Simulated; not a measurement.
Reference: In2O3 (P-3m1), PBEsol+D3BJ, rigid bands (plane waves, PAW, scalar-relativistic); axes and stresses refer to this cell.

```xyz
5
Lattice="3.4130 0.0001 -0.0001 -1.7063 2.9557 0.0001 -0.0003 0.0000 5.9869" Properties=species:S:1:pos:R:3 pbc="T T T"
In    -0.0001     0.0000     4.6651
In     1.7064     0.9854     1.5214
O     -0.0001     0.0000     2.1836
O      1.7064     0.9854     4.0028
O     -0.0002     1.9706     6.0867
```

The electron mass along z is 0.117 mₑ, the hole mass along z is 1.05 mₑ and the Seebeck coefficient, p-type 1e19 cm⁻³ is 631 μV/K.

Change: functional r2SCAN on the same cell. What happens to electron mass along z, hole mass along z, Seebeck coefficient, p-type 1e19 cm⁻³?

electron mass along z rises to 0.168 mₑ; hole mass along z moves little, to 1.08 mₑ; Seebeck coefficient, p-type 1e19 cm⁻³ moves little, to 630 μV/K.

Masses are for dilute carriers at 300 K, harmonic means over directions unless an axis is named. Seebeck coefficients are for the stated density at 300 K, with one relaxation time for all states and whether or not that doping can be reached. Spin-orbit coupling is left out unless a row names it. 

In2O3 (P-3m1) is not the form stable at room temperature and pressure; it is a hypothetical form, with In and O put on the sites of a known structure type. The cell and atoms were relaxed with PBEsol+D3BJ and held fixed for r2SCAN.
